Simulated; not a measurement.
Sn: response to strain

Take Sn (space group I4_1/amd, No. 141; a = 5.9470 Å, c = 3.2123 Å) as the base. Axes: x, y, z lie along a, b, c of the conventional cell.

Strains are applied to the cell and any free atomic positions relax; under biaxial strain the out-of-plane vector relaxes too.

Method: PBE/PAW, without spin-orbit coupling.

Notes on the quantities. pressure: mean of the normal stresses, compression positive; energy relative to the base: free energy F.

```json
[
 {"case": "base", "pressure": "0.0 GPa", "energy relative to the base": "0 meV/atom", "volume per atom": "28.40 Å³"},
 {"case": "biaxial strain −4.59 %, plane normal [001], relaxed out of plane", "pressure": "[?]", "energy relative to the base": "[?]", "volume per atom": "26.99 Å³"},
 {"case": "biaxial strain −4.45 %, plane normal [001], relaxed out of plane", "pressure": "3.3 GPa", "energy relative to the base": "[?]", "volume per atom": "27.01 Å³"},
 {"case": "biaxial strain −3.35 %, plane normal [001], relaxed out of plane", "pressure": "2.6 GPa", "energy relative to the base": "[?]", "volume per atom": "27.18 Å³"},
 {"case": "biaxial strain +2.00 %, plane normal [001], relaxed out of plane", "pressure": "-1.3 GPa", "energy relative to the base": "+6.9 meV/atom", "volume per atom": "29.25 Å³"},
 {"case": "biaxial strain +2.19 %, plane normal [001], relaxed out of plane", "pressure": "-1.3 GPa", "energy relative to the base": "+8.2 meV/atom", "volume per atom": "29.33 Å³"},
 {"case": "uniaxial strain ε_xx = +1.31 %", "pressure": "-0.6 GPa", "energy relative to the base": "+0.9 meV/atom", "volume per atom": "28.77 Å³"},
 {"case": "uniaxial strain ε_xx = +4.28 %", "pressure": "-1.8 GPa", "energy relative to the base": "+10 meV/atom", "volume per atom": "29.62 Å³"},
 {"case": "uniaxial strain ε_zz = −0.37 %", "pressure": "0.2 GPa", "energy relative to the base": "+0.1 meV/atom", "volume per atom": "28.30 Å³"},
 {"case": "tensor shear ε_yz = −2.17 %", "pressure": "0.1 GPa", "energy relative to the base": "+3.5 meV/atom", "volume per atom": "28.39 Å³"}
]
```

Q: Some entries are withheld; estimate them.

A: 
- biaxial strain −4.59 %, plane normal [001], relaxed out of plane, pressure: 3.4 GPa
- biaxial strain −4.59 %, plane normal [001], relaxed out of plane, energy relative to the base: +40 meV/atom
- biaxial strain −4.45 %, plane normal [001], relaxed out of plane, energy relative to the base: +37 meV/atom
- biaxial strain −3.35 %, plane normal [001], relaxed out of plane, energy relative to the base: +21 meV/atom

A biaxial case was relaxed in a doubled cell and then solved in the primitive one. Without a gap, meshes like the base's 16×16×16 leave anisotropic stresses uncertain by several tenths of a GPa, and small strain energies with them. No phonon test of stability was made.
